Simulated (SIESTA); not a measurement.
Worked example: self-consistent single point of a (001) slab of Na3BrO (cut from a parent of space group no. 221; 10 atoms in the cell) in SIESTA.

Computed with SIESTA with GGA PBEsol, numerical atomic orbitals DZP, PseudoDojo PBEsol standard norm-conserving potentials (rewritten from UPF to PSML).

```yaml
crystal:
  lattice:
    - [4.51046, 0.00000, 0.00000]
    - [0.00000, 4.51046, 0.00000]
    - [0.00000, 0.00000, 20.76571]
  atoms:
    - { symbol: Na, position: [0.00000, 0.50000, 0.33709] }
    - { symbol: Na, position: [0.50000, 0.00000, 0.33709] }
    - { symbol: Na, position: [0.50000, 0.50000, 0.44570] }
    - { symbol: Br, position: [0.00000, 0.00000, 0.44570] }
    - { symbol: O, position: [0.50000, 0.50000, 0.33709] }
    - { symbol: Na, position: [0.00000, 0.50000, 0.55430] }
    - { symbol: Na, position: [0.50000, 0.00000, 0.55430] }
    - { symbol: Na, position: [0.50000, 0.50000, 0.66291] }
    - { symbol: Br, position: [0.00000, 0.00000, 0.66291] }
    - { symbol: O, position: [0.50000, 0.50000, 0.55430] }
```

Reference input (self-consistent single point, DFT, GGA PBEsol, numerical atomic orbitals DZP, PseudoDojo PBEsol standard norm-conserving potentials (rewritten from UPF to PSML)): XC.functional = GGA; XC.authors = PBEsol; potentials = PseudoDojo PBEsol standard; PAO.BasisSize = DZP; PAO.EnergyShift = 0.01 Ry; MeshCutoff = 400 Ry; kgrid.MonkhorstPack = 3 3 1; OccupationFunction = FD; ElectronicTemperature = 232.09 K; MaxSCFIterations = 150; SCF.Mixer.Method = Pulay; SCF.Mixer.Weight = 0.1. This run's input differs from it in these lines:

```diff
@@ -35,3 +35,3 @@
 PAO.EnergyShift              0.01 Ry
-MeshCutoff                   400 Ry
+MeshCutoff                   240 Ry
 %block kgrid.MonkhorstPack
```

The program printed (abridged):

```
        iscf     Eharris(eV)        E_KS(eV)     FreeEng(eV)     dDmax    Ef(eV) dHmax(eV)
   scf:    1    -9168.410155    -9192.849151    -9192.849151  0.771109 -4.956785 19.870482
   scf:    2    -9203.943028    -9198.746454    -9198.746454  0.121799 -6.793455 14.217895
   scf:    3    -9199.611830    -9203.951892    -9203.951892  0.215859 -3.782176  5.722381
   scf:    4    -9205.133509    -9205.039396    -9205.039396  0.066744 -4.262530  1.341868
   scf:    5    -9202.356511    -9204.060094    -9204.060094  0.105593 -3.620773  6.195356
   [... 9 lines left out ...]
   scf:   15    -9205.139021    -9205.139021    -9205.139021  0.000080 -3.760737  0.000616
   scf:   16    -9205.139021    -9205.139021    -9205.139021  0.000013 -3.760757  0.000220
   scf:   17    -9205.139021    -9205.139021    -9205.139021  0.000017 -3.760778  0.000209
   scf:   18    -9205.139021    -9205.139021    -9205.139021  0.000008 -3.760828  0.000179
SCF Convergence by DM+H criterion
max |DM_out - DM_in|         :     0.0000083866
max |H_out - H_in|      (eV) :     0.0001792086
SCF cycle converged after 18 iterations

Using DM_out to compute the final energy and forces

siesta: E_KS(eV) =            -9205.1390

siesta: E_KS - E_eggbox =     -9205.1390

siesta: Atomic forces (eV/Ang):
     1   -0.000000   -0.000000   -0.170493
     2   -0.000000   -0.000000   -0.170493
     3   -0.000000   -0.000000   -0.004491
     4   -0.000000    0.000000   -0.034207
     5    0.000000   -0.000000    0.220281
     6   -0.000000   -0.000000    0.083005
     7   -0.000000   -0.000000    0.083005
     8   -0.000000   -0.000000   -0.095334
     9    0.000000    0.000000   -0.008252
    10    0.000000    0.000000    0.112269
   Tot   -0.000000   -0.000000    0.015289
   Max    0.220281
   [... lines left out ...]
siesta: FreeEng =     -9205.139021
   [... lines left out ...]

siesta: Cell volume =        422.463614 Ang**3

siesta: Pressure (static):
siesta:                Solid            Molecule  Units
siesta:          -0.00003340         -0.00003700  Ry/Bohr**3
siesta:          -0.00306673         -0.00339717  eV/Ang**3
siesta:          -4.91343984         -5.44286754  kBar

siesta: Electric dipole (a.u.)  =   -0.000000    0.000000    0.243175
siesta: Electric dipole (Debye) =   -0.000000    0.000000    0.618089
```

The run converged in 18 iterations. Against the reference run the free energy drops by 2.6 meV/atom, the largest force moves little (0.223 to 0.220 eV/Å) and the gap on the mesh moves little (1.870 to 1.871 eV). Smaller forces move far more: along z, those on Na atoms 6 and 7 go from 0.042 to 0.083 eV/Å and that on Na atom 3 from 0.036 to -0.004 eV/Å, so the largest force alone doesn't show that the coarser real-space mesh is fine enough for forces.

The starting cell comes from a database of computed structures (which also holds hypothetical and non-ambient phases and stackings), without a prior relaxation at this level. The slab is cut from that crystal, and its faces are unrelaxed. Its lattice was rescaled by up to half a per cent. Spin polarisation is off, though cut faces can carry moments; a gap of a slab can lie between surface states. Values carry the incompleteness of an atom-centred basis.

Cost on one core of a shared machine: roughly 60 s.
